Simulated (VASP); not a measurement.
**AlP: energy against volume**

AlP (zinc blende, F-43m, 20.472 Å³/atom and stress up to 0.01 GPa in the relaxed cell, cube axes along x, y and z) under an equal strain ε along all three axes. PBEsol in VASP (plane waves, PAW), 480 eV, 10×10×10 Γ-centred mesh, Gaussian smearing 0.05 eV; ions are relaxed, or left where forces stay under 0.02 eV/Å, within the symmetry of each cell.

Here V stands for volume and E for E less E0.

| volume (Å³/atom) | E less E0 (meV/atom) | pressure (GPa) |
|---|---|---|
| 18.6844 | ? | ? |
| 19.2682 | 21.40 | 5.96 |
| 19.5647 | 11.87 | 4.32 |
| 19.8641 | 5.21 | 2.78 |
| 20.1666 | 1.30 | 1.34 |
| 20.4722 | 0.00 | -0.01 |
| 20.7808 | 1.20 | -1.27 |
| 21.0925 | 4.78 | -2.44 |
| 21.4073 | 10.64 | -3.54 |
| 21.7252 | 18.66 | -4.57 |

Q: Using the third-order Birch-Murnaghan form, a cubic in V^(-2/3), estimate the missing E at V = 18.6844 from the other rows, showing the fit.

A: With u = V^(-2/3) - 0.134, the rows have u = 0.005136, 0.003727, 0.002339, 0.000972, -0.000374, -0.001700, -0.003007, -0.004294, -0.005563. Least squares gives E = 0.107 + 544.8·u + 699395·u² + 341194·u³. Residuals (row less fit): 0.000, 0.000, -0.002, 0.002, -0.001, 0.000, -0.003, 0.004, -0.002; standard error 0.003 (degrees of freedom: 5). Its minimum lies at u = -0.000390, so V0 = (0.133610)^(-3/2) = 20.48. There d²E/du² = 1398000 and d³E/du³ = 2047000, so B0 = (4/9) × 20.48^(-7/3) × 1398000 × 0.160218 = 86.8 GPa (the last factor turns the table's units into GPa), and B0' = 4 + (2/3) × 0.133610 × (2047000)/1398000 = 4.1. B0' rests on the cubic coefficient alone and has a standard error well under 0.1 from these residuals. At the withheld row, u = 0.008019, so E = 0.107 + 544.8 × 0.008019 + 699395 × 0.008019² + 341194 × 0.008019³ = 49.626 meV/atom. The calculation gives 49.60 meV/atom, 0.026 meV/atom below the prediction (0.1 % of the range of E in the table). The row lies outside the fitted rows, so this is an extrapolation. The scatter of the fitted rows lies at the last printed digit.

Other structures, which can take over under pressure, weren't tried. The same form fitted to the pressure column gives B0' = 4.1; series where the two differ by over 0.4 aren't shown. Rows are the converged runs of the series near zero and its far end, less any whose ions stayed unrelaxed beside relaxed ones; series whose fitted rows scatter by over a few per cent of the range, as at a crossing or softening among them, aren't shown in this form.
